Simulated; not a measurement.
Step 7 of the relaxation of Zn interstitial in polar orthorhombic ZrO2, charge +1: positions (Å) and forces (eV/Å). All values below come from PBE, PAW (plane waves to 420 eV). 2×2×2 shifted k-points, spin-polarised from a moment of 1 μB. The relaxation began from the geometry relaxed at the charge before, with small random moves. Other starts of this defect can end lower.

```
97
Lattice="10.6476 0.0000 0.0000 0.0000 10.1959 0.0000 0.0000 0.0000 10.2564" Properties=species:S:1:pos:R:3:forces:R:3 pbc="T T T"
Zr     0.1702     1.3619     1.3543    0.0022    0.0144    0.0143
Zr     2.5317     1.2427     3.9118   -0.0101    0.1667    0.0821
Zr     2.8788     3.6964     1.2097   -0.0183   -0.0107    0.0358
Zr     5.2152     3.7558     3.9083   -0.0538   -0.0812    0.0899
O      0.7149     0.3487     3.1724   -0.0288   -0.0231   -0.0215
O      1.2343     2.7205     0.0516    0.0008   -0.0138    0.0101
O      1.5761     2.6664     2.5774    0.0395   -0.0544   -0.0996
O      1.9321     0.3230     0.5728   -0.0013   -0.0099    0.0117
O      3.4273     4.8781     3.0928    0.1803    0.0844   -0.0859
O      3.9117     2.3255     0.0254   -0.0052   -0.0136    0.0046
O      4.1554     2.4208     2.6159    0.0814   -0.0144   -0.0320
O      4.6326     4.7394     0.5794    0.0124    0.0342    0.0256
Zr     0.1546     1.3446     6.4713    0.0300    0.1038   -0.1277
Zr     2.4906     1.3135     9.0249    0.0317    0.0182   -0.0267
Zr     2.8816     3.7419     6.6144   -0.0182   -0.0010   -0.1221
Zr     5.2314     3.7312     9.0255   -0.0039   -0.0454   -0.0458
O      0.7377     0.2962     8.2758    0.0126    0.0189    0.0001
O      1.1438     2.7419     5.1611    0.0329   -0.0741    0.0560
O      1.4706     2.6894     7.7608   -0.0333   -0.0554    0.0096
O      1.9430     0.3252     5.7214   -0.0292    0.0195    0.0125
O      3.4275     4.7489     8.3523   -0.0069    0.0243    0.0224
O      3.8025     2.4320     5.1763    0.0185   -0.0529   -0.0032
O      4.1469     2.3671     7.7533    0.0219   -0.0228    0.0344
O      4.6217     4.7572     5.7479    0.0363    0.0686   -0.0004
Zr     0.1540     6.4138     1.3595   -0.0043   -0.0002   -0.0235
Zr     2.5344     6.6926     3.8627    0.0300    0.0032    0.0495
Zr     2.8468     8.8394     1.2720    0.0003    0.0252   -0.0273
Zr     5.1983     8.8540     3.8860    0.0117   -0.0289    0.0494
O      0.6969     5.4410     3.2323   -0.0527    0.0332   -0.0431
O      1.2244     7.7922     0.0501   -0.0170    0.0117    0.0181
O      1.4336     7.8837     2.5900    0.0059   -0.0055    0.0203
O      1.9379     5.4130     0.5887    0.0039   -0.0033    0.0089
O      3.3997     9.8398     3.1093    0.0131   -0.0660   -0.0143
O      3.8938     7.4455     0.0496    0.0006    0.0110    0.0126
O      4.1136     7.4990     2.6046    0.0224    0.0004    0.0000
O      4.6132     9.8554     0.5778   -0.0121   -0.0048    0.0111
Zr     0.1845     6.4651     6.4566   -0.0311   -0.0490    0.0038
Zr     2.4950     6.4572     9.0389   -0.0118   -0.0207   -0.0101
Zr     2.8414     8.8502     6.4892    0.0136    0.0043    0.0290
Zr     5.1964     8.8151     9.0215   -0.0110    0.0010   -0.0047
O      0.7785     5.3869     8.2208    0.0061   -0.0103    0.0113
O      1.2440     7.8394     5.1746    0.0257   -0.0004   -0.0285
O      1.4625     7.8074     7.7434    0.0168   -0.0006   -0.0190
O      1.9946     5.3899     5.6490    0.0284    0.0664    0.0365
O      3.4105     9.8490     8.2759   -0.0105    0.0038    0.0105
O      3.8948     7.5098     5.1836   -0.0208    0.0039   -0.0080
O      4.1273     7.4548     7.7473   -0.0084    0.0010   -0.0078
O      4.5742     9.9022     5.6720   -0.0154   -0.0172   -0.0187
Zr     5.4971     1.3569     1.3371   -0.0487    0.0310   -0.0412
Zr     7.7885     1.3505     3.9062    0.0472    0.0823    0.0690
Zr     8.1326     3.7348     1.2890   -0.0292   -0.0533   -0.0483
Zr    10.0693     3.7551     4.0182   -0.1190   -0.0368    0.1895
O      6.0327     0.3537     3.1526    0.0130    0.0168   -0.0082
O      6.5602     2.7161     0.0680   -0.0058   -0.0071   -0.0144
O      6.7736     2.7605     2.6295    0.0022   -0.0011    0.0212
O      7.2739     0.3322     0.5969    0.0017   -0.0051    0.0276
O      8.6378     4.8778     3.0216    0.0322    0.0006   -0.0934
O      9.2213     2.3535     0.0766    0.0187   -0.0280    0.0254
O      9.3672     2.3438     2.6427    0.0171   -0.0029   -0.0437
O      9.9328     4.7514     0.5815    0.0143    0.0143    0.0039
Zr     5.5026     1.3243     6.4782   -0.0608    0.0499    0.0051
Zr     7.8534     1.3305     9.0370    0.0188   -0.0039    0.0080
Zr     8.1120     3.7477     6.5030    0.0646   -0.0368   -0.1244
Zr    10.4878     3.7363     9.0265    0.0044    0.0365   -0.0432
O      6.0697     0.3013     8.2784   -0.0083    0.0299   -0.0372
O      6.4999     2.6904     5.2024   -0.0396    0.0219   -0.0309
O      6.7868     2.6878     7.7747   -0.0096   -0.0119    0.0341
O      7.2442     0.2907     5.7184    0.0051   -0.0144    0.0102
O      8.7166     4.7505     8.3279   -0.0117    0.0043    0.0246
O      9.1645     2.2464     5.3019    0.0401    0.0094   -0.0214
O      9.4602     2.3585     7.7922   -0.0103   -0.0221    0.0365
O      9.8754     4.7760     5.8026    0.0272    0.0186    0.0564
Zr     5.5005     6.4429     1.3225   -0.0196    0.0050   -0.0437
Zr     7.7955     6.5111     3.8900   -0.0227    0.0813    0.1137
Zr     8.1704     8.8431     1.3254    0.0227    0.0038   -0.0059
Zr    10.4488     8.8606     3.8987   -0.0189    0.0305    0.0006
O      6.0184     5.4708     3.1496    0.0015   -0.0062    0.0085
O      6.5534     7.8207     0.0567   -0.0113   -0.0011    0.0234
O      6.7627     7.8572     2.6096    0.0021   -0.0092    0.0067
O      7.2412     5.4215     0.5555   -0.0120    0.0133    0.0134
O      8.6954     9.8577     3.1658    0.0138   -0.0174    0.0082
O      9.2136     7.4555     0.0674   -0.0077    0.0207    0.0197
O      9.4359     7.4896     2.6216    0.0263   -0.0070   -0.0087
O      9.9448     9.8666     0.6004    0.0039    0.0012   -0.0011
Zr     5.5138     6.4406     6.4569    0.0016   -0.0312   -0.0188
Zr     7.8433     6.4518     9.0295    0.0233   -0.0187   -0.0337
Zr     8.1661     8.8334     6.4700   -0.0011   -0.0122   -0.0073
Zr    10.4955     8.8206     9.0360   -0.0183   -0.0074    0.0019
O      6.0830     5.4048     8.2431    0.0002   -0.0066    0.0159
O      6.5389     7.8383     5.1842   -0.0270    0.0049   -0.0208
O      6.7976     7.8081     7.7508   -0.0125    0.0015   -0.0024
O      7.2476     5.4258     5.6760   -0.0113    0.0509   -0.0523
O      8.7223     9.8356     8.2953    0.0129    0.0082    0.0087
O      9.2087     7.4540     5.1909    0.0065   -0.0257   -0.0199
O      9.4683     7.4400     7.7561   -0.0012    0.0114    0.0108
O      9.9400     9.8294     5.7358    0.0100   -0.0213    0.0134
Zn     1.9945     4.0766     4.0001   -0.1999   -0.1992    0.0643
```

The cell's energy here lies 0.031 eV above the relaxed end, reached after 13 steps.
